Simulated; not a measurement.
The reference is Mg2Sn (space group Fm-3m, No. 225; a = 6.8176 Å; relaxed with 0.1 eV smearing). Axes: x, y, z lie along the cube axes.

All numbers come from PBE, PAW, 420 eV (scalar-relativistic without spin-orbit coupling).

For the base:

The band gap comes out as zero.

Now apply this change: compressive biaxial strain of 2.00 % in the plane normal to [001], as in epitaxy on a mismatched substrate; the out-of-plane cell vector and the atoms relax.

Estimate the effect on the ratio −ε⊥/ε∥, band gap and in-plane stress.

The ratio −ε⊥/ε∥ comes out as 0.73; the band gap remains zero; the mean in-plane stress (compression positive) is +1.7 GPa.

Whether these cells are dynamically stable was not tested.
